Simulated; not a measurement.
Worked example: self-consistent single point of a (111) slab of TePb (cut from a parent of space group no. 225; 16 atoms in the cell) in the unnamed code.

Level of theory: PBE (plane waves, PAW; the unnamed code).

```
CELL_PARAMETERS angstrom
      9.31459     0.00000     0.00000
      4.65730     8.06667     0.00000
      0.00000     0.00000    19.58940
ATOMIC_POSITIONS crystal
  Te 0.80045 0.80045 0.35734
  Te 0.30045 0.30045 0.35734
  Te 0.80045 0.30045 0.35734
  Te 0.30045 0.80045 0.35734
  Te 0.46712 0.46712 0.54756
  Te 0.96712 0.96712 0.54756
  Te 0.46712 0.96712 0.54756
  Te 0.96712 0.46712 0.54756
  Pb 0.63378 0.63378 0.45244
  Pb 0.13378 0.13378 0.45244
  Pb 0.63378 0.13378 0.45244
  Pb 0.13378 0.63378 0.45244
  Pb 0.30045 0.30045 0.64266
  Pb 0.80045 0.80045 0.64266
  Pb 0.30045 0.80045 0.64266
  Pb 0.80045 0.30045 0.64266
```

Reference input (self-consistent single point, DFT, PBE, plane waves, default PAW files): basis.ecutwfc = 30.9 Ry; kpoints.mp_grid.grid = 4 4 1; hamiltonian.xc = pbe; hamiltonian.pseudopotentials = {kind: paw} (the program's default PAW files); scf.occupations.method = cold; scf.occupations.width = 0.0037 Ry. This run's input differs from it in these lines:

```diff
@@ -35,3 +35,3 @@
     method: cold
-    width: 0.0037 Ry
+    width: 0.0367 Ry
 output:
```

Log, with long lists cut:

```
SCF iter   1: F=—  HF=-151091.982442 eV  |F-HF|=—  |Δ(HF+E_count)|=         —  Δρ=3.81e-3  dr2=5.83e0  ethr=1.77e-3  ⟨swp⟩=11.0  Hψ=2707  notcnv=0
all-band conjugate gradients solve this SCF's bands
preconditioner: auto → LDOS
SCF iter   2: F=—  HF=-151093.433169 eV  |F-HF|=—  |Δ(HF+E_count)|=    1.45e0  S|Δr|=    0.00e0  Δρ=1.08e-2  dr2=4.33e1  ethr=1.77e-3  ⟨swp⟩=3.0  Hψ=855  notcnv=0  defer=10  recentre
   [... lines left out ...]
SCF iter   8: F=—  HF=-151091.570501 eV  |F-HF|=—  |Δ(HF+E_count)|=   1.77e-4  S|Δr|=    0.00e0  Δρ=6.43e-6  dr2=1.18e-6  ethr=2.20e-8  ⟨swp⟩=1.0  Hψ=574  notcnv=0
SCF iter   9: F=—  HF=-151091.570501 eV  |F-HF|=—  |Δ(HF+E_count)|=   3.83e-7  S|Δr|=    0.00e0  Δρ=2.02e-6  dr2=3.66e-7  ethr=4.93e-10  ⟨swp⟩=2.8  Hψ=1057  notcnv=0
SCF iter  10: F=-151091.570501 eV  HF=-151091.570501 eV  |F-HF|=3.49e-10  |Δ(HF+E_count)|=   1.34e-9  S|Δr|=    0.00e0  Δρ=6.57e-7  dr2=8.35e-9  ethr=4.17e-11  ⟨swp⟩=14.2  Hψ=3095  notcnv=0
SCF 1 converged in 10 iterations: F = -151091.570501 eV  dr2 = 8.35e-9
Stability not checked (fill_not_monotonic)
Free energy (F): -151091.570501 eV
Internal energy: -151092.320422 eV  (E = F + TS)
E sigma→0 (E₀):  -151091.820475 eV
Entropy (-TS):   0.749920 eV (46.870 meV/atom)
Fermi energy:    0.481858 eV
--- Forces (eV/Å), atoms counted from 1 ---
  atom   1  Te    -0.00000000     0.00000000     1.15402630
  atom   2  Te    -0.00000000     0.00000000     1.15402630
  atom   3  Te    -0.00000000     0.00000000     1.15402630
  atom   4  Te    -0.00000000     0.00000000     1.15402630
   [... lines left out ...]
  atom  16  Pb     0.00000000     0.00000000    -0.88588166
--- Stress (GPa, compression-positive) ---
       -1.370387      -0.000000      -0.000000
       -0.000000      -1.370387       0.000000
        0.000000       0.000000      -1.137247
  P = ⅓ Tr σ = -1.2927 GPa (-12.927 kbar)
  The stress holds the Pulay correction. Without it, at fixed plane waves, as pw.x and ABINIT print it: P = -1.3006 GPa
```

The run converged in 10 iterations. Against the reference run the free energy goes up by 21.5 meV/atom and the largest force goes from 1.790 to 1.821 eV/Å.

The starting cell comes from a database of published, mostly measured structures (it also holds non-ambient and calculated ones), without a prior relaxation at this level. The slab is cut from that crystal, and its faces are unrelaxed. Its lattice was rescaled in the plane by a random factor within 2.5 % of one. Spin-orbit coupling is off. Spin polarisation is off, though cut faces can carry moments. The two faces of this cut differ, and no dipole correction was used. Forces in this geometry exceed 1 eV/Å.

Cost on one core of a shared machine: roughly 80 s.

Keys are those of the unnamed code.
